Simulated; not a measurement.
A structure of Co, three planes-slab on hcp Re, six planes-slab (a run towards one local minimum of the spacing) (facing Co atop Re, held by symmetry; layers strained to one cell; started ferromagnetic) off equilibrium:

```xyz
9
Lattice="2.7427 0.0000 0.0000 -1.3714 2.3753 0.0000 0.0000 0.0000 35.5330" Properties=species:S:1:pos:R:3 pbc="T T T"
Re     0.0000     1.5835     9.0000
Re     1.3714     0.7917    11.2080
Re     0.0000     1.5835    13.4160
Re     1.3714     0.7917    15.6240
Re     0.0000     1.5835    17.8320
Re     1.3714     0.7917    20.0400
Co     1.3714     0.7917    22.5330
Co     0.0000     0.0000    24.5330
Co     1.3714     0.7917    26.5330
```
Starting moments (μB, in the order of the record's atoms Re Re Re Re Re Re Co Co Co): 0.0 0.0 0.0 0.0 0.0 0.0 1.7 1.7 1.7.

Method: PBE+D3(BJ) (plane waves to 420 eV, PAW). Spin–orbit coupling is left out; the geometry lies near a switch of the D3 term's coordination numbers. Its k-point mesh 18×18×1, Fermi–Dirac width 0.05 eV. A dipole correction is on.

Problem. What forces act on the atoms (eV/Å, in the order given)?

Solution. 
| atom | Fx | Fy | Fz |
|---|---|---|---|
| Re1 | 0.000 | 0.000 | 0.739 |
| Re2 | 0.000 | 0.000 | -1.362 |
| Re3 | 0.000 | 0.000 | 0.419 |
| Re4 | 0.000 | 0.000 | -0.378 |
| Re5 | 0.000 | 0.000 | 0.694 |
| Re6 | 0.000 | 0.000 | 0.411 |
| Co7 | 0.000 | 0.000 | 0.240 |
| Co8 | 0.000 | 0.000 | 0.283 |
| Co9 | 0.000 | 0.000 | -1.045 |
